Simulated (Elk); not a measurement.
```yaml
crystal:
  lattice:
    - [0.00000, 2.18403, 2.18403]
    - [2.18403, 0.00000, 2.18403]
    - [2.18403, 2.18403, 0.00000]
  atoms:
    - { symbol: Nb, position: [0.01145, 0.01145, 0.98855] }
    - { symbol: N, position: [0.50000, 0.50000, 0.50000] }
```

Method: PBEsol, all-electron FP-LAPW, Elk's shipped species files, APW+lo basis with extra local orbitals in Elk.

The set-up and first iterations of an Elk log for NbN (I4mm, 2 atoms in the cell):

```
│ Elk code version 10.2.4 │

All units are atomic (Hartree, Bohr, etc.)

│ Ground-state run starting from atomic densities │

Lattice vectors :
   0.000000000       4.127209099       4.127209099
   4.127209099       0.000000000       4.127209099
   4.127209099       4.127209099       0.000000000

Unit cell volume      :    140.6045623
Brillouin zone volume :    1.764169024

Muffin-tin inner radius fraction :   0.1000000000E-01

Nuclei treated as point charges

Species :    1 (Nb)
 parameters loaded from : Nb.in
 name : niobium
 nuclear charge    :   -41.00000000
 electronic charge :    41.00000000
 atomic mass :    169357.9703
 muffin-tin radius :    2.236000000
 number of radial points in muffin-tin :    597
 atomic positions (lattice), magnetic fields (Cartesian) :
   1 :   0.00000000  0.00000000  0.00000000    0.00000000  0.00000000  0.00000000

Species :    2 (N)
 parameters loaded from : N.in
 name : nitrogen
   [... lines left out ...]
 using average radius
Maximum |G+k| for APW functions       :    3.964059197
Maximum (1/2)|G+k|²                   :    7.856882657
Maximum |G| for potential and density :    16.00000000
 potential will be trimmed for |G| > 2 gkmax
Constant for pseudocharge density :    9
Radial integration step length :    4

G-vector grid sizes :     30    30    30
Number of G-vectors :     9721

Maximum angular momentum used for
 APW functions                      :    8
 outer part of muffin-tin           :    6
 inner part of muffin-tin           :    3

Total nuclear charge    :   -48.00000000
Total core charge       :    30.00000000
Total valence charge    :    18.00000000
Total excess charge     :    0.000000000
Total electronic charge :    48.00000000

Effective Wigner radius, rₛ :   0.8876120484

Number of empty states         :    8
Total number of valence states :   17
Total number of core states    :   30

Conduction state local-orbitals added automatically
Total number of local-orbitals :  149

Exchange-correlation functional :     22     0     0
 PBEsol, Phys. Rev. Lett. 100, 136406 (2008)
 gradient requirement :    1
 generalised gradient approximation (GGA)

Smearing type :    3
 Fermi-Dirac
Smearing width :   0.3674930000E-02
Effective electronic temperature (K) :    1160.451112

Mixing type :    3
 Broyden mixing, J. Phys. A: Math. Gen. 17, L317 (1984)

Kohn-Sham potential initialised from atomic data
│ Self-consistent loop started │
│ Loop number : 1 │
 total energy                :     -3870.64707881
│ Loop number : 2 │
 total energy                :     -3870.85962214
RMS change in Kohn-Sham potential (target) :    1.560782922     (  0.3700000000E-15)
Absolute change in total energy (target)   :   0.2125433327     (  0.3700000000E-13)
│ Loop number : 3 │
 total energy                :     -3870.78543795
RMS change in Kohn-Sham potential (target) :    1.543750777     (  0.3700000000E-15)
Absolute change in total energy (target)   :   0.2104836544E-01 (  0.3700000000E-13)
│ Loop number : 4 │
 total energy                :     -3872.13772084
RMS change in Kohn-Sham potential (target) :   0.8351699517     (  0.3700000000E-15)
Absolute change in total energy (target)   :    1.347020806     (  0.3700000000E-13)
│ Loop number : 5 │
 total energy                :     -3873.02733891
RMS change in Kohn-Sham potential (target) :   0.3198551448     (  0.3700000000E-15)
Absolute change in total energy (target)   :    1.226373269     (  0.3700000000E-13)
│ Loop number : 6 │
 total energy                :     -3873.05013402
RMS change in Kohn-Sham potential (target) :   0.1027870781     (  0.3700000000E-15)
Absolute change in total energy (target)   :   0.3293884301     (  0.3700000000E-13)
│ Loop number : 7 │
 total energy                :     -3873.13860795
RMS change in Kohn-Sham potential (target) :   0.1923385484E-01 (  0.3700000000E-15)
   [... lines left out ...]
```

Question: How does the run end?

Answer: The run stopped at its limit of 100 iterations, formally unconverged, because its targets (3.7e-16 Ha for the potential, 3.7e-14 Ha for the energy) lie far below the numerical noise. The total energy had in fact settled at -3873.0758 Ha, changing only in the eighth decimal place over the last loops. The tiny "estimated" band gaps in the log are level spacings on the finite k-mesh; NbN is a metal. The log goes on:

```
 total energy                :     -3873.07580162
RMS change in Kohn-Sham potential (target) :   0.4627825597E-08 (  0.3700000000E-15)
   [... lines left out ...]
RMS change in Kohn-Sham potential (target) :   0.1926724023E-08 (  0.3700000000E-15)
Absolute change in total energy (target)   :   0.9865289030E-08 (  0.3700000000E-13)
│ Loop number : 98 │
 total energy                :     -3873.07580157
RMS change in Kohn-Sham potential (target) :   0.1840657893E-08 (  0.3700000000E-15)
Absolute change in total energy (target)   :   0.4890534910E-07 (  0.3700000000E-13)
│ Loop number : 99 │
 total energy                :     -3873.07580160
RMS change in Kohn-Sham potential (target) :   0.4026987622E-08 (  0.3700000000E-15)
Absolute change in total energy (target)   :   0.1758508006E-07 (  0.3700000000E-13)
│ Loop number : 100 │
Reached self-consistent loops maximum

Energies :
 Fermi                       :     0.610702000212
 total energy                :     -3873.07580163

Density of states at Fermi energy :    29.70463014
 (states/Hartree/unit cell)

Estimated indirect band gap :   0.4796643416E-02
 from k-point     41 to k-point     22
Estimated direct band gap   :   0.8002109544E-02
 at k-point     22

Charges :
 core                        :    30.00000000
 valence                     :    18.00000000
 interstitial                :    3.884083409
 muffin-tins (core leakage)
  species :    1 (Nb)
   atom    1                 :    38.28063914     (  0.1482104214E-04)
  species :    2 (N)
   atom    1                 :    5.835277447     (  0.2720749179E-05)
 total in muffin-tins        :    44.11591659
 total calculated charge     :    48.00260996
 total charge                :    48.00000000
 error                       :   0.2609958717E-02

│ Self-consistent loop stopped │
```

The starting cell has typed, rounded lattice constants, without a prior relaxation at this level. Its lattice was rescaled by up to half a per cent. One atom was moved a little off its rock-salt site on purpose. Values depend on the basis (sphere radii, cutoffs, local orbitals), which need not be converged.

The run was DFT, PBEsol, all-electron FP-LAPW, Elk's shipped species files, APW+lo basis with extra local orbitals. Main settings of its input:

xctype: 22
rgkmax: 7.5
swidth: 0.00367493 Ha
ngridk: 6 6 6
gmaxvr: 16 1/bohr
nxlo: 2
lorbcnd: true
rmtscf: 0.86
lmaxi: 3
epspot: 3.7e-16 Ha
epsengy: 3.7e-14 Ha
maxscl: 100
